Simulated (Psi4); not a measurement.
Psi4 1.11, unrestricted TPSS/def2-svp: In(Cp) cation ([In+].c1cc[cH-]c1), charge +1, multiplicity 2, 11 atoms. The geometry is a generated start, not checked to be a minimum at this level.

| Item | Result |
|---|---|
| task | energy |
| method | tpss |
| basis | def2-svp |
| memory | 3 GB |
| maxiter | 100 |
| keys of the molecule block | symmetry c1 |
| scf_type | df (default) |
| guess | auto, which took SAD (default) |
| scf_initial_accelerator | adiis (default) |
| e_convergence | 1e-06 (default) |
| d_convergence | 1e-06 (default) |
| dft_radial_points | 75 (default) |
| dft_spherical_points | 302 (default) |
| effective core potentials | those of the basis set, past Kr |
| basis functions | 121 |
| grid points | 233645 |

```xyz
11

In     1.5170     0.1558    -1.5339
C      0.3656    -1.0435     0.4817
C     -0.6364    -0.8979    -0.4917
C     -0.9146     0.4718    -0.6279
C     -0.0852     1.1733     0.2626
C      0.7060     0.2370     0.9482
H      0.7173    -1.9793     0.8907
H     -1.1823    -1.7020    -0.9641
H     -1.7135     0.8988    -1.2165
H     -0.1379     2.2314     0.4743
H      1.3642     0.4546     1.7765
```

Charge 1 and multiplicity 2 are set for this test and not shown to be the ground state.

One run each on 2 threads. Values of diis_max_vecs tried: 3, 6, 10 (default), 20.

Problem. Which value of diis_max_vecs needs the fewest SCF iterations, and what happens away from it?

Solution. Fewest SCF iterations: 10 (default) with 23. The count rises to 35 at 6. The run ends without SCF convergence in 100 iterations at 3, 20.

```tsv
diis_max_vecs	SCF iterations	end
3	100	no convergence
6	35	same solution
10 (default)	23	same solution
20	100	no convergence
```
